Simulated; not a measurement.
## Tl3VSe4: pressure series

Base system: Tl₃VSe₄ (space group I-43m, No. 217; a = 7.826 Å; a cell from a computed database, its experimental status unchecked).

Cell and atoms are relaxed at each pressure.

Level of theory: r2SCAN, PAW, cutoff 500 eV, scalar-relativistic without spin-orbit coupling, earlier PAW set.

Computed cases, in order: pressure −2 GPa; pressure −1 GPa; 0 GPa (base); pressure 1.8 GPa; pressure 4.2 GPa; pressure 9 GPa; pressure 18 GPa; pressure 30 GPa; pressure 45 GPa; pressure 60 GPa.

Task: Between which two neighbouring cases does the band gap open or close?

Result: Between pressure 30 GPa (0.10 eV) and pressure 45 GPa (zero). The whole series: pressure −2 GPa: 1.79 eV; pressure −1 GPa: 1.81 eV; 0 GPa (base): 1.82 eV; pressure 1.8 GPa: 1.72 eV; pressure 4.2 GPa: 1.56 eV; pressure 9 GPa: 1.26 eV; pressure 18 GPa: 0.76 eV; pressure 30 GPa: 0.10 eV; pressure 45 GPa: zero; pressure 60 GPa: zero.

The mesh was chosen for an insulator and is coarse for the gapless case. With Tl present, leaving out spin-orbit coupling can change the band edges. Load acts through the strain it causes; cell and atoms are relaxed under it. No phonon test of stability was made. No other phases were tried under pressure. Seeded moments were not kept for the base. All final runs are without spin polarisation. Where the gap has closed (45 and 60 GPa), Tl3VSe4 may be magnetic at this level. A zero or small gap of Tl3VSe4 under pressure 30 GPa and Tl3VSe4 under pressure 45 GPa can be the functional's error rather than a property of the material.
